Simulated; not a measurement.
Native point defects in metastable zinc-blende AlN, N-rich limit (Δμ(Al) = -2.69 eV, Δμ(N) = 0.00 eV), Fermi level 1.70 eV above the valence-band maximum.

Computed with PBE, PAW (plane waves to 420 eV). Cell and caveats: 64-site cell; 2×2×2 shifted k-points; host gap 3.31 eV; charged states image-corrected; corrections pass 1 eV, so highly charged states may be off by several tenths; flagged in the runs: for some of the defects a doubtful potential alignment, a strain field that reaches the edge of the cell. The site in brackets for the N interstitial is where it started: both N starts relax to the same N–N split pair, so they count as one defect.

```tsv
defect	charge	E_f at the VBM (eV)
N interstitial [void with 4N nearest]	+2	3.15
N interstitial [void with 4N nearest]	+1	3.34
N interstitial [void with 4N nearest]	0	4.90
N interstitial [void with 4N nearest]	−1	7.06
N interstitial started as a split pair with N	+2	3.15
N interstitial started as a split pair with N	+1	3.34
N interstitial started as a split pair with N	0	4.90
N interstitial started as a split pair with N	−1	7.07
Al interstitial [void with 4N nearest]	+3	1.96
```

### Question
Which of these defects is cheapest at this Fermi level, each in its lowest charge state (E_f = E_f(VBM) + q E_F)?

### Answer
N interstitial [void with 4N nearest]: q = 0, 4.90 + (0)(1.7) = 4.90 eV; N interstitial started as a split pair with N: q = 0, 4.90 + (0)(1.7) = 4.90 eV; Al interstitial [void with 4N nearest]: q = +3, 1.96 + (+3)(1.7) = 7.06 eV. Not listed: Al vacancy, N vacancy, N vacancy (broken-bond start). The cheapest of those listed is the neutral N interstitial, a split N–N pair that both starts reach.
